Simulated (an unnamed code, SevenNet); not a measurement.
**Cubic perovskite LaAlO3 (cubic high-temperature phase): lattice parameter a by level of theory**

No measured value is used here.

```tsv
level (code)	value (Å)
SevenNet-0	3.811
PBE (unnamed code)	3.812
rVV10 (unnamed code)	___
PBE0 (unnamed code)	3.777
```

Some entries are withheld; supply them.


- rVV10 (unnamed code), value (Å): 3.827

SevenNet-0, PBE, rVV10, PBE0: the relaxation could not lower the start's symmetry, so the cell can be a saddle point above a distorted one. Cutoffs and k meshes differ between the levels. The unnamed code's density-functional and Hartree–Fock values are scalar-relativistic unless marked +SOC, with PAW data made under PBE.

Machine-learned potentials (SevenNet-0) are trained on DFT data: a solid inside that data is no test of them.
